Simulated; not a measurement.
**AlSb with two functionals, pressure −2 GPa**

Consider AlSb in the zinc blende structure (space group F-43m, No. 216; a = 6.226 Å).

(Cell as relaxed with PBE.)

Levels (PAW): PBE (420 eV, no SOC); PBEsol (420 eV, no SOC).

Each level relaxes its own structure.

```json
[
 {"base": "volume per atom", "PBE": "30.16 Å³", "PBEsol": "29.18 Å³"},
 {"base": "lattice parameter a", "PBE": "6.226 Å", "PBEsol": "6.157 Å"},
 {"base": "band gap", "PBE": "1.24 eV", "PBEsol": "1.14 eV"}
]
```

One thing is altered: a negative pressure, −2 GPa.

| quantity | PBE | PBEsol |
|---|---|---|
| volume per atom | 31.55 Å³ | 30.40 Å³ |
| band gap | 0.94 eV | 1.16 eV |
| hole mass (degenerate bands, along [100]) | 0.060, 0.38, 0.38 mₑ (at Γ) | 0.071, 0.37, 0.37 mₑ (at Γ) |
| shift of the gap caused by the change | -0.30 eV | +0.02 eV |

PBE's volume per atom lies 1.15 Å³ above PBEsol's (3.8 %); PBE's band gap lies 0.22 eV below PBEsol's; PBE's shift of the gap caused by the change lies 0.32 eV below PBEsol's. Neither level is exact; PBEsol is the comparison here, not a measurement.

Spin-orbit coupling, missing from the scalar runs, can matter with Sb. Load acts through the strain it causes; cell and atoms are relaxed under it. Effective masses come from finite differences of ±0.01 Å⁻¹. No phonon test of stability was made.
